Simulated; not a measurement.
Worked example: self-consistent single point of FeIr (R3m, 2 atoms in the cell) in the unnamed code.

Method: PBEsol, default PAW files made with PBE (plane waves; the unnamed code).

```yaml
crystal:
  lattice:
    - [1.35163, 0.78037, 4.22853]
    - [-1.35163, 0.78037, 4.22853]
    - [0.00000, -1.56073, 4.22853]
  atoms:
    - { symbol: Fe, position: [0.00394, 0.00394, 0.00394], spin: 4.0 }
    - { symbol: Ir, position: [0.50000, 0.50000, 0.50000], spin: 1.0 }
```
(The spins are starting values, not results.)

Reference input (self-consistent single point, DFT, PBEsol, plane waves, default PAW files made with PBE): basis.ecutwfc = 420 eV; kpoints.mp_grid.grid = 14 14 14; hamiltonian.xc = pbesol; hamiltonian.pseudopotentials = {kind: paw} (the program's default PAW files); magnetization.spin_polarized = true; scf.occupations.method = gaussian; scf.occupations.width = 0.1 eV. This run's input differs from it in these lines:

Unnamed-code input:
```diff
@@ -12,3 +12,3 @@
 kpoints:
-  mp_grid: { grid: [14, 14, 14] }
+  mp_grid: { grid: [23, 23, 23] }
 hamiltonian:
@@ -19,3 +19,3 @@
 scf:
-  occupations: { method: gaussian, width: 0.1 }
+  occupations: { method: gaussian, width: 0.3 }
 output:
```

The program printed (abridged):

```
SCF iter   1: F=—  HF=-16248.315604 eV  |F-HF|=—  |Δ(HF+E_count)|=         —  Δρ=1.32e-1 (↑1.32e-1 ↓6.94e-2)  dr2=1.47e0  dr2_m=2.29e0  M=2.591 μB ∫|m|=2.648 μB  β_m=0.30  ethr=3.10e-3  ⟨swp⟩=4.1  Hψ=192051  notcnv=0
Mixer restart at iter 1: flushing history
all-band conjugate gradients solve this SCF's bands
preconditioner: auto → none
   [... lines left out ...]
SCF iter  11: F=—  HF=-16247.871010 eV  |F-HF|=—  |Δ(HF+E_count)|=   7.09e-8  Δρ=5.70e-6 (↑4.33e-6 ↓5.70e-6)  dr2=2.30e-8  dr2_m=1.74e-9  M=2.587 μB ∫|m|=2.685 μB  β_m=0.71  ethr=7.77e-10  ⟨swp⟩=2.4  Hψ=79931  notcnv=0  defer=1659
SCF iter  12: F=-16247.871010 eV  HF=-16247.871010 eV  |F-HF|=3.31e-8  |Δ(HF+E_count)|=   1.95e-8  Δρ=5.53e-6 (↑5.53e-6 ↓5.13e-6)  dr2=3.54e-8  dr2_m=6.33e-11  M=2.587 μB ∫|m|=2.685 μB  ethr=6.98e-11  ⟨swp⟩=4.4  Hψ=184901  notcnv=0
SCF 1 converged in 12 iterations: F = -16247.871010 eV  dr2 = 3.54e-8
Magnetization: 2.5868 μB (17.7934 up, 15.2066 down)
Absolute magnetization: 2.6857 μB (∫|ρ↑−ρ↓|, with the PAW one-centre terms)
Spin contamination: 0.1125 ħ² per cell (⟨S²⟩ above its minimum at these occupations)
Per-site moments (μB) at R_I (Å): [(2.463038795414837, 1.0674981514537016), (0.13987069744323452, 1.0674981514537016)]
Free energy (F): -16247.871010 eV
Internal energy: -16247.754174 eV  (E = F + TS)
E sigma→0 (E₀):  -16247.812592 eV
Entropy (-TS):   -0.116836 eV (-58.418 meV/atom)
Fermi energy:    21.161921 eV
--- Forces (eV/Å), atoms counted from 1 ---
  atom   1  Fe    -0.00000000    -0.00000002    -0.40642043
  atom   2  Ir     0.00000000     0.00000002     0.40641163
--- Stress (GPa, compression-positive) ---
      -12.648620       0.000000      -0.000000
        0.000000     -12.648620       0.000000
       -0.000000       0.000000      -7.209150
  P = ⅓ Tr σ = -10.8355 GPa (-108.355 kbar)
  The stress holds the Pulay correction. Without it, at fixed plane waves, as pw.x and ABINIT print it: P = -10.9073 GPa
```

The run converged in 12 iterations. Against the reference run the free energy falls by 25.1 meV/atom, the pressure goes from -11.08 to -10.84 GPa, the largest force hardly changes (0.414 to 0.406 eV/Å) and the size of the net moment hardly changes (1.30 to 1.29 μB/atom).

The starting cell comes from a database of computed structures (which also holds hypothetical and non-ambient phases and stackings), without a prior relaxation at this level. Its lattice was rescaled by up to half a per cent. One atom was moved a little off its site on purpose. With one magnetic atom in the cell only a parallel order is possible. With a pressure of about -11 GPa the cell is away from its equilibrium volume at this level. The unnamed code's pressure includes its estimate of the finite-basis (Pulay) stress.

Cost on one core of a shared machine: roughly 4 min.
